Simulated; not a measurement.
Take GaAs in the zinc blende structure (space group F-43m, No. 216; a = 5.7456 Å) as the base. Axes: x, y, z lie along the cube axes.

All numbers come from Kohn–Sham DFT with the PBE functional, run with PAW and 420 eV plane waves, without spin-orbit coupling.

Strains are applied to the cell and any free atomic positions relax; under biaxial strain the out-of-plane vector relaxes too.

One change was made to it. Results:

| quantity | base | after |
|---|---|---|
| valley order (the lowest conduction-band minima on the path, energy above the VBM, named in the base's zone) | Γ 0.16 eV; L along ⟨111⟩ 0.87 eV; a point along ⟨100⟩, about 0.9 Å⁻¹ from Γ 1.49 eV | Γ 0.28 eV; L along [1-11] 0.80 eV; L along [111] 1.11 eV; a point along [100], about 0.9 Å⁻¹ from Γ 1.36 eV |
| energy relative to the base (free energy F) | 0 meV/atom | +6.2 meV/atom |
| pressure (mean of the normal stresses, compression positive) | 0.00 GPa | 1.73 GPa |

Problem. What was done to the base?
A. biaxial strain −1.67 %, plane normal [111], relaxed out of plane
B. biaxial strain −2.08 %, plane normal [111], relaxed out of plane
C. biaxial strain +0.83 %, plane normal [111], relaxed out of plane
D. biaxial strain −0.42 %, plane normal [111], relaxed out of plane
E. biaxial strain −0.83 %, plane normal [111], relaxed out of plane

Solution. A, biaxial strain −1.67 %, plane normal [111], relaxed out of plane. For comparison, the valley order in the other runs: biaxial strain −2.08 %, plane normal [111], relaxed out of plane gives Γ 0.30 eV; L along [1-11] 0.78 eV; L along [111] 1.17 eV; a point along [100], about 0.9 Å⁻¹ from Γ 1.32 eV; biaxial strain −0.83 %, plane normal [111], relaxed out of plane gives Γ 0.23 eV; L along [1-11] 0.84 eV; L along [111] 0.99 eV; a point along [100], about 0.9 Å⁻¹ from Γ 1.43 eV; biaxial strain −0.42 %, plane normal [111], relaxed out of plane gives Γ 0.19 eV; L along [1-11] 0.86 eV; L along [111] 0.93 eV; a point along [100], about 0.9 Å⁻¹ from Γ 1.46 eV; biaxial strain +0.83 %, plane normal [111], relaxed out of plane gives Γ 0.06 eV; L along [111] 0.71 eV; L along [1-1-1] 0.84 eV; a point along [001], about 0.9 Å⁻¹ from Γ 1.47 eV.

The levels and masses belong to the bands next to the band gap. No phonon test of stability was made.
